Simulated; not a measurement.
We consider MgSe (model structure, started from the alpha GeTe type, Fm-3m, No. 225, 2 atoms in the cell), described by PBEsol (PAW).

Settings: plane-wave cutoff 500 eV, 12×12×12 k mesh, Fermi–Dirac smearing 0.05 eV, scalar-relativistic PAW data made under PBE.

Cell (relaxed at this level):

```cif
data_Mg4Se4
_chemical_formula_sum 'Mg4 Se4'
_space_group_name_H-M_alt 'Fm-3m'
_space_group_IT_number 225
_space_group_name_Hall '-F 4 2 3'
_cell_length_a 5.44957
_cell_length_b 5.44957
_cell_length_c 5.44957
_cell_angle_alpha 90.000
_cell_angle_beta 90.000
_cell_angle_gamma 90.000
loop_
_atom_site_label
_atom_site_type_symbol
_atom_site_symmetry_multiplicity
_atom_site_Wyckoff_symbol
_atom_site_fract_x
_atom_site_fract_y
_atom_site_fract_z
_atom_site_occupancy
Mg1 Mg 4 a 0.00000 0.00000 0.00000 1
Se1 Se 4 b 0.50000 0.50000 0.50000 1
```
(The calculation used a cell of 2 atoms; values per cell refer to that cell.)

Task: Predict the band gap.

Result: 
- band gap = 1.78 eV (on the SCF k mesh)

Spin–orbit coupling is not included.

A model structure was made by putting elements into a prototype or built by hand; here it ended with the formula and space group of a phase in our tables.
